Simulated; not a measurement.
Surface energy of the (11-20) surface of hexagonal (lonsdaleite) Si in its 1x1 cell, outermost plane spacing 1.93 Å in the ideal cut, worked from total energies, which count from the potentials' own zero.

These are RPBE, at the PBE geometry (plane waves to 420 eV, PAW) values and carry that method's errors.

Slab: 28 atoms, 11.6 Å thick at the start; k 4x4x1, smearing 0.025 eV, dipole-corrected; single point; on the structure that PBE left under its start's symmetry; no spin, no spin-orbit, no U.

```
quantity                                              value
-------------------------------------------  --------------
slab, Si28                                   -17881.9955 eV
bulk cell, Si4, on the slab's in-plane mesh   -2555.5639 eV
area of one face                                  42.460 Å²
```

Question: What surface energy follows, as the mean over the slab's two faces?

Answer: the slab holds N = 7 bulk cells, so E(slab) − N·E(bulk) = 6.952 eV. Divided by 2A = 84.92 Å² this is 81.9 meV/Å², and with 1 eV/Å² = 16.02 J/m², γ = 1.31 J/m².
